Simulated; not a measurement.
Subject: the formation energy of AlBi2Se3 (Cm) from the elements. Reaction: 3 Se (P3₁21) + 2 Bi (R-3m) + Al (fcc) → AlBi2Se3 (Cm). Negative: the products are lower in energy. The value is per atom of the solid.

AlBi2Se3 (Cm), 6 atoms in the cell; this is a structure built by hand that this text hasn't matched to a measured one; metallic (partly filled levels) with PBE, k-point mesh 10×10×4 on the run's own vectors.
```yaml
crystal:
  lattice:
    - [-3.21269, 1.83468, -0.00516]
    - [-3.21269, -1.83468, -0.00516]
    - [-2.12804, 0.00000, 12.49219]
  atoms:
    - { symbol: Se, position: [0.15642, 0.15642, 0.01792] }
    - { symbol: Bi, position: [0.55952, 0.55952, 0.83212] }
    - { symbol: Bi, position: [0.78219, 0.78219, 0.17683] }
    - { symbol: Se, position: [0.62429, 0.62429, 0.60264] }
    - { symbol: Se, position: [0.03200, 0.03200, 0.37802] }
    - { symbol: Al, position: [0.32804, 0.32804, 0.49247] }
```

Se (P3₁21), 3 atoms in the cell, k-point mesh 12×12×8 on the run's own vectors. Conventional cell: a = b = 4.066 Å, c = 5.131 Å, α = β = 90.00°, γ = 120.00°.

Bi (R-3m), 2 atoms in the cell, k-point mesh 16×16×16 on the run's own vectors. Conventional cell: a = 4.5321 Å, b = 4.5321 Å, c = 11.6526 Å, α = 90.00°, β = 90.00°, γ = 120.00°.

Al (fcc, Fm-3m), 1 atom in the cell, k-point mesh 26×26×26 on the run's own vectors. Conventional cell: a = 3.983 Å, b = 3.983 Å, c = 3.983 Å, α = 90.00°, β = 90.00°, γ = 90.00°.

Computed with an electronic-structure code (plane waves, PAW), the program's default PAW set, cutoff 420 eV, 500 eV for r2SCAN. The structures are at rest with PBE+D3(BJ); other levels are single points on them. Neutral cells; Fermi-Dirac smearing of at most 0.10 eV in the solids, energies taken to zero width. The lattices are those relaxed with PBE+D3(BJ), so at other levels the solids can be strained, which can widen or narrow the spread. A dispersion term (D3(BJ), or D4 for r2SCAN) was computed beside these levels and is taken off wherever the name lacks it. Nuclei at rest; no vibrational terms. The structures are the rest points that the relaxations reached, not proven lowest. The runs are scalar-relativistic, without spin-orbit coupling.

### Question
Predict the value from r2SCAN+D4.

### Answer
-0.46 eV/atom, for 3 Se (P3₁21) + 2 Bi (R-3m) + Al (fcc) → AlBi2Se3 (Cm).

### Question
List the value at the remaining levels and say how far they part.

### Answer
```json
[
 {"Functional": "PBE", "value (eV/atom)": "-0.39", "less r2SCAN+D4": "0.07"},
 {"Functional": "PBE+D3(BJ)", "value (eV/atom)": "-0.42", "less r2SCAN+D4": "0.04"}
]
```

The levels shown span 0.07 eV/atom, from r2SCAN+D4 (-0.46) to PBE (-0.39).

The program is a quantum-chemistry and plane-wave code.
